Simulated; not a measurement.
Take CdTe in the zinc blende structure (space group F-43m, No. 216; a = 6.619 Å) as the base. Axes: x, y, z lie along the cube axes.

All numbers come from DFT with PBE, PAW potentials and a 420 eV plane-wave cutoff, no spin-orbit coupling, earlier PAW set.

For the base:

| Property | Value |
|---|---|
| Valley order | Γ 0.58 eV; L along ⟨111⟩ 1.76 eV |
| Electron mass | 0.053 mₑ (at Γ) |

It is then changed as follows: a pure shear with ε_xy = ε_yx = -0.0240; the atoms relax in the strained cell.

### Question
What does the calculation give for the valley order, energy relative to the base, stress and electron mass after the change?

### Answer
The valley order (the lowest conduction-band minima on the path, energy above the VBM, named in the base's zone) changes from Γ 0.58 eV; L along ⟨111⟩ 1.76 eV to Γ 0.46 eV; L along [111] 1.49 eV; L along [1-11] 1.79 eV; the energy increases by 4.9 meV/atom; the stress (xx, yy, zz, yz, xz, xy; compression positive) comes out as (0.01, 0.01, -0.01, 0.00, 0.00, 0.89) GPa; the electron mass (principal values) becomes 0.051, 0.055, 0.056 mₑ (at Γ) (base: 0.053 mₑ (at Γ)).

Spin-orbit coupling, missing from the scalar runs, can matter with Te. The levels and masses belong to the bands next to the band gap. Effective masses come from finite differences of ±0.01 Å⁻¹. One number stands for values within 4 % of each other. No phonon test of stability was made.
